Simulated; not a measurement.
Starting structure for F on the 1x1 (0001) surface of hcp Sc, one in a 2x2 cell, started at the site 'hollow Sc-Sc-Sc'.

```yaml
crystal:
  lattice:
    - [6.63969, 0.00000, 0.00000]
    - [-3.31984, 5.75014, 0.00000]
    - [0.00000, 0.00000, 27.00000]
  atoms:
    - { symbol: Sc, position: [0.33333, 0.16667, 0.35876] }
    - { symbol: Sc, position: [0.33333, 0.66667, 0.35876] }
    - { symbol: Sc, position: [0.83333, 0.16667, 0.35876] }
    - { symbol: Sc, position: [0.83333, 0.66667, 0.35876] }
    - { symbol: Sc, position: [0.16667, 0.33333, 0.45150] }
    - { symbol: Sc, position: [0.16667, 0.83333, 0.45150] }
    - { symbol: Sc, position: [0.66667, 0.33333, 0.45150] }
    - { symbol: Sc, position: [0.66667, 0.83333, 0.45150] }
    - { symbol: Sc, position: [0.33333, 0.16667, 0.54850] }
    - { symbol: Sc, position: [0.33333, 0.66667, 0.54850] }
    - { symbol: Sc, position: [0.83333, 0.16667, 0.54850] }
    - { symbol: Sc, position: [0.83333, 0.66667, 0.54850] }
    - { symbol: Sc, position: [0.16667, 0.33333, 0.64124] }
    - { symbol: Sc, position: [0.16667, 0.83333, 0.64124] }
    - { symbol: Sc, position: [0.66667, 0.33333, 0.64124] }
    - { symbol: Sc, position: [0.66667, 0.83333, 0.64124] }
    - { symbol: F, position: [0.00000, 0.50000, 0.69012] }
```

Level of theory: PBE (plane waves to 420 eV, PAW).

Model: 17-atom slab, 7.6 Å thick at the start under the adsorbate (thin: gaps and levels are the slab's own), 5x5x1 mesh, Fermi-Dirac 0.1 eV, dipole correction, 8 atoms held, the rest relaxed; start symmetry kept, larger cells not searched; no spin, no spin-orbit, no U, no dispersion correction. Held atoms (counted from 1): 1, 2, 3, 4, 5, 6, 7, 8.

**Question.** Which atoms move most when this structure relaxes, how far, and what energy is gained?

**Answer.** the energy falls by 0.23 eV. At the end it is bonded to 3 Sc. In PBE it is, or lies within 0.03 eV of, the lowest of the starts that converged. Moves over a fifth of the largest (Å, atoms counted from 1):

```
atom     Δx     Δy     Δz
----  -----  -----  -----
Sc16   0.00   0.00  -0.16
F17    0.00   0.00  -0.15
Sc13  -0.04   0.02   0.08
Sc14   0.00  -0.04   0.08
Sc15   0.04   0.02   0.08
```

Path of the relaxation:

```tsv
step	E − E_final (eV)	largest force component (eV/Å)
1	0.232	1.088
2	0.059	0.447
3	0.010	0.168
4	0.000	0.040
5	0.000	0.005
```
